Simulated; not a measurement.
Consider MoSi2 (space group I4/mmm, No. 139; a = 3.217 Å, c = 7.875 Å; relaxed with 0.1 eV smearing). Axes: x, y, z lie along a, b, c of the conventional cell.

Level of theory: PBE (PAW; 420 eV plane waves; no SOC), earlier PAW set.

Before the change:

The pressure is 0.0 GPa and the shortest interatomic distance comes out as 2.598 Å.

It is then changed as follows: uniaxial strain ε_xx = +5.48 %, all other strain components held at zero; the atoms relax in the strained cell.

Question: Predict the new pressure.

Answer: The pressure (mean of the normal stresses, compression positive) goes from zero to -9.1 GPa.

Question: What happens to the energy relative to the base?

Answer: The energy rises by 45 meV/atom.

Question: How does this affect the shortest interatomic distance?

Answer: The shortest interatomic distance falls by 0.0104 Å (2.598 Å → 2.587 Å).

No phonon test of stability was made. All final runs are without spin polarisation.
